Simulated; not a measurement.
Start from CsSnBr₃ in the cubic perovskite structure (space group Pm-3m, No. 221; a = 5.896 Å). Axes: x, y, z lie along the cube axes.

Calculations: PBE/PAW, without spin-orbit coupling, earlier PAW set.

For the base:

| Property | Result |
|---|---|
| Hole mass | 0.069 mₑ (at R) |
| Shortest interatomic distance | 2.948 Å |

Perturbation: the cell is stretched by 3.76 % along x with no lateral relaxation, atoms relaxed at fixed cell.

Problem. How does this affect the energy relative to the base, stress, hole mass and shortest interatomic distance?

Solution. The energy goes up by 6.7 meV/atom; the stress (xx, yy, zz, yz, xz, xy; compression positive) comes out as (-1.30, -0.26, -0.26, 0.00, 0.00, 0.00) GPa; the hole mass changes from 0.069 mₑ (at R) to 0.095 mₑ along x, 0.085 mₑ across (at R); the shortest interatomic distance remains 2.948 Å.

The levels and masses belong to the bands next to the band gap. The cells carry an imposed strain or load. Masses are band curvatures over ±0.01 Å⁻¹ around the edge. Stability against distortions was not tested. Many cubic perovskites are stable only at high temperature; tilts and polar distortions were not tested.
